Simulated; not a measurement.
The reference is Pd in the fcc (Cu type) structure (space group Fm-3m, No. 225; relaxed with 0.1 eV smearing).

```
Pd
1.0
    0.00000     1.97275     1.97275
    1.97275     0.00000     1.97275
    1.97275     1.97275     0.00000
Pd
1
Direct
  0.00000   0.00000   0.00000
```

Cartesian axes are those of the cell as printed.

All numbers come from PBE/PAW, without spin-orbit coupling.

Now apply this change: a pure shear with ε_xy = ε_yx = 0.0143, atoms relaxed at fixed cell.

**Question.** Predict the stress tensor and what it implies for the stiffness.

**Answer.** Stress of the strained cell less that of the base (GPa, compression positive):
```
    0.2    -2.1     0.0
   -2.1     0.2     0.0
    0.0     0.0    -0.1
```

Then −Δσ/γ with γ = 2ε = 0.0286 gives secant stiffness values (nonlinear terms included at this strain): C66 ≈ 73 GPa.

No phonon test of stability was made. The final runs are not spin-polarised.
